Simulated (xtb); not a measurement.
xtb 6.7.1, GFN1-xTB: Co(nacnac)2(NH3)2, charge 0, multiplicity 4, 53 atoms. The geometry is a generated start, not checked to be a minimum at this level.

| Item | Result |
|---|---|
| run flags | --grad |
| method | GFN1-xTB |
| --acc | 1 (default) |
| --etemp (K) | 300 (default) |
| basis functions | 154 |
| valence electrons | 127 |

Charge 0 and multiplicity 4 are set for this test and not shown to be the ground state. GFN-xTB has no spin term: --uhf 3 sets the occupations alone.

One run each on 1 thread. Values of broydamp tried: 0.02, 0.05, 0.1, 0.2, 0.4 (default), 0.6, 0.8, 1.

Question: Predict the course of the SCC iterations along this series.

Answer: Fewest SCC iterations, within one of each other: 0.2 with 16, 0.4 (default) with 17. The count rises to 29 at 0.02. All converge to one solution.

```csv
broydamp,SCC iterations,end
0.02,29,same solution
0.05,29,same solution
0.1,21,same solution
0.2,16,same solution
0.4 (default),17,same solution
0.6,21,same solution
0.8,21,same solution
1,25,same solution
```
